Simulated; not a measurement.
Take KTaO₃ in the cubic perovskite structure (space group Pm-3m, No. 221; a = 3.952 Å) as the base. Axes: x, y, z lie along the cube axes.

The values are results of LDA, PAW, 420 eV (spin-orbit coupling left out), not measurements.

Base values:

```
Property                         Value
-----------------------------  -------
Shortest interatomic distance  1.976 Å
Band gap                       2.13 eV
Smallest direct gap            2.73 eV
```

One thing is altered: biaxial strain −0.60 %, plane normal [001], relaxed out of plane (Cartesian); in-plane vectors clamped, the third vector and the atoms free.

Q: How does this affect the shortest interatomic distance?

A: The shortest interatomic distance shrinks by 0.012 Å (1.976 Å → 1.964 Å).

Q: Predict the new band gap.

A: The band gap rises by 0.01 eV, from 2.13 eV to 2.14 eV.

Q: What does the calculation give for the smallest direct gap after the change?

A: The smallest direct gap is still 2.73 eV.

Q: Estimate the effect on the out-of-plane strain.

A: The out-of-plane strain is +0.20 %.

Spin-orbit coupling, missing from the scalar runs, can matter with Ta. Stability against distortions was not tested.
